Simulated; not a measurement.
LaBi, pressure series

Base system: LaBi in the rock salt structure (space group Fm-3m, No. 225; a = 6.662 Å).

Cell and atoms are relaxed at each pressure.

Computed with r2SCAN (plane waves to 500 eV, PAW, scalar-relativistic without spin-orbit coupling).

| P (GPa) | V (Å³/atom) |
|---|---|
| -2.01 | 38.598 |
| -1.01 | 37.737 |
| 1.80 | 35.755 |
| 4.19 | 34.416 |
| 9.00 | 32.313 |
| 17.99 | 29.553 |
| 29.99 | 27.060 |
| 44.99 | 24.888 |
| 59.99 | 23.292 |

Fit a third-order Birch–Murnaghan equation of state.

Least squares on P(V) = (3B₀/2)[(V₀/V)^(7/3) − (V₀/V)^(5/3)]·[1 + (3/4)(B₀′ − 4)((V₀/V)^(2/3) − 1)] gives V₀ = 36.96 Å³/atom, B₀ = 51 GPa and B₀′ = 4.0.

Load acts through the strain it causes; cell and atoms are relaxed under it. Stability against distortions was not tested. Competing high-pressure phases were not computed.

The program is a quantum-chemistry and plane-wave code.
